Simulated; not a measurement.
System: cubic perovskite RbCaF3 (cubic form, which distorts at low temperature). Method: rVV10 (PAW).

Run with plane-wave cutoff 520 eV, 8×8×8 k mesh, Fermi–Dirac smearing 0.01 eV, scalar-relativistic PAW data made under PBE.

Computed at the level's own relaxed cell.

### Question
Predict the volume per atom, band gap and smallest direct gap on the k points sampled.

### Answer

* **volume per atom**: 17.81 Å³/atom
* **band gap**: 6.23 eV
* **smallest direct gap on the k points sampled**: 6.36 eV

Note: the relaxation could not lower the start's symmetry, so the cell can be a saddle point above a distorted one.

Spin–orbit coupling is not included.

The computed numbers hold no vibrational or temperature effects.

The result took roughly 50 core-seconds.
